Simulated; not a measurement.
## A computed series for MgS: response to strain

Start from MgS in the rock salt structure (space group Fm-3m, No. 225).

```yaml
crystal:
  lattice:
    - [0.00000, 2.61483, 2.61483]
    - [2.61483, 0.00000, 2.61483]
    - [2.61483, 2.61483, 0.00000]
  atoms:
    - { symbol: S, position: [0.00000, 0.00000, 0.00000] }
    - { symbol: Mg, position: [0.50000, 0.50000, 0.50000] }
```

Cartesian axes are those of the cell as printed.

Strains are applied to the cell and any free atomic positions relax; under biaxial strain the out-of-plane vector relaxes too.

Level of theory: PBE, PAW, cutoff 420 eV, without spin-orbit coupling.

Candidates:
(a) strain tensor (xx, yy, zz, yz, xz, xy) = (+2.71, −0.68, +0.46, +0.07, −2.03, −1.16) %
(b) tensor shear ε_xz = −0.87 %
(c) biaxial strain +1.18 %, plane normal [111], relaxed out of plane
(d) uniaxial strain ε_xx = +4.29 %
(e) tensor shear ε_yz = +1.93 %

Notes on the quantities. energy relative to the base: free energy F.

Order them by energy relative to the base, lowest first.

(b) tensor shear ε_xz = −0.87 % (+0.9 meV/atom), (c) biaxial strain +1.18 %, plane normal [111], relaxed out of plane (+2.5 meV/atom), (e) tensor shear ε_yz = +1.93 % (+4.5 meV/atom), (a) strain tensor (xx, yy, zz, yz, xz, xy) = (+2.71, −0.68, +0.46, +0.07, −2.03, −1.16) % (+11 meV/atom), (d) uniaxial strain ε_xx = +4.29 % (+12 meV/atom)

Whether these cells are dynamically stable was not tested.
